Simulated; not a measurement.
Response to strain in BeTe

Consider BeTe in the zinc blende structure (space group F-43m, No. 216).

```
BeTe
1.0
    0.00000     2.83176     2.83176
    2.83176     0.00000     2.83176
    2.83176     2.83176     0.00000
Be Te
1 1
Direct
  0.00000   0.00000   0.00000
  0.25000   0.25000   0.25000
```

Cartesian axes are those of the cell as printed.

Strains are applied to the cell and any free atomic positions relax; under biaxial strain the out-of-plane vector relaxes too.

Level of theory: PBE (PAW; 420 eV plane waves; no spin-orbit coupling).

```json
[
 {"biaxial strain, plane normal [111], relaxed out of plane (%)": "-2.5", "out-of-plane strain (%)": "1.00"},
 {"biaxial strain, plane normal [111], relaxed out of plane (%)": "-2.08", "out-of-plane strain (%)": "0.83"},
 {"biaxial strain, plane normal [111], relaxed out of plane (%)": "-1.67", "out-of-plane strain (%)": "0.66"},
 {"biaxial strain, plane normal [111], relaxed out of plane (%)": "-1.25", "out-of-plane strain (%)": "0.50"},
 {"biaxial strain, plane normal [111], relaxed out of plane (%)": "-0.83", "out-of-plane strain (%)": "?"},
 {"biaxial strain, plane normal [111], relaxed out of plane (%)": "-0.42", "out-of-plane strain (%)": "0.16"},
 {"biaxial strain, plane normal [111], relaxed out of plane (%)": "0", "out-of-plane strain (%)": "0.00"}
]
```

Question: Fit ε⊥ = −νε + γε² (strains in %) to the rows shown and predict the withheld row.

Answer: Least squares on the printed values gives ν = 0.39 (the biaxial Poisson response) and γ = 0.003 (largest residual 0.01 %); this predicts 0.33 %, and the run gives 0.33 %, in agreement.

Stability against distortions was not tested.
